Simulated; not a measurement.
```
CELL_PARAMETERS angstrom
      0.00000    -6.05911    -4.67009
     -5.24734     3.02956    -4.67009
      5.24734     3.02956    -4.67009
ATOMIC_POSITIONS crystal
  Li 0.77847 0.78197 0.28143
  Li 0.78197 0.28143 0.77847
  Li 0.28143 0.77847 0.78197
  Na 0.26678 0.26678 0.26678
  Li 0.27957 0.28280 0.78229
  Li 0.28280 0.78229 0.27957
  Li 0.78229 0.27957 0.28280
  Li 0.78102 0.78102 0.78102
  Nb 0.50113 0.50040 0.99687
  Nb 0.50040 0.99687 0.50113
  Nb 0.99687 0.50113 0.50040
  Nb 0.00204 0.00204 0.00204
  Nb 0.99577 0.99718 0.50527
  Nb 0.99718 0.50527 0.99577
  Nb 0.50527 0.99577 0.99718
  Nb 0.49866 0.49866 0.49866
  O  0.73236 0.03321 0.41812
  O  0.73482 0.53854 0.91364
  O  0.23496 0.04023 0.92110
  O  0.22989 0.53876 0.42066
  O  0.91364 0.73482 0.53854
  O  0.92110 0.23496 0.04023
  O  0.41812 0.73236 0.03321
  O  0.42066 0.22989 0.53876
  O  0.04023 0.92110 0.23496
  O  0.03321 0.41812 0.73236
  O  0.53854 0.91364 0.73482
  O  0.53876 0.42066 0.22989
  O  0.01844 0.23351 0.42771
  O  0.03748 0.73745 0.91559
  O  0.53859 0.23158 0.92116
  O  0.53669 0.73109 0.41957
  O  0.23158 0.92116 0.53859
  O  0.23351 0.42771 0.01844
  O  0.73745 0.91559 0.03748
  O  0.73109 0.41957 0.53669
  O  0.91559 0.03748 0.73745
  O  0.92116 0.53859 0.23158
  O  0.42771 0.01844 0.23351
  O  0.41957 0.53669 0.73109
```

Computed with PBE (plane waves to 420 eV, PAW). Scalar-relativistic, without spin–orbit coupling; the runs are not spin-polarised; PBE gaps are too small against experiment. Its k-point mesh 3×3×3, Fermi–Dirac width 0.01 eV.

**Question.** Give the composition and order of this alloy cell, and its volume, bond lengths and gap.

**Answer.** A 40-atom cell of (Li,Na)NbO3 started in the LiNbO3 type structure, site fractions Li 0.875, Na 0.125, short-range order -0.14 in the first shell of the mixed sites (0 is random, a negative value favours unlike neighbours), space group R3 at the end, an ordered arrangement that its symmetry holds.
The volume per atom is 11.14 Å³ and the Li–Nb bonds is 3.239 Å on average, from 3.053 to 3.458 (49). The Nb–O bonds is 2.023 Å on average, from 1.878 to 2.183 (48). The Li–O bonds comes out as 2.195 Å on average, from 2.100 to 2.322 (42) and the Na–Nb bonds comes out as 3.337 Å on average, from 3.190 to 3.709 (8). The PBE gap over the mesh and listed points off it is 3.46 eV.
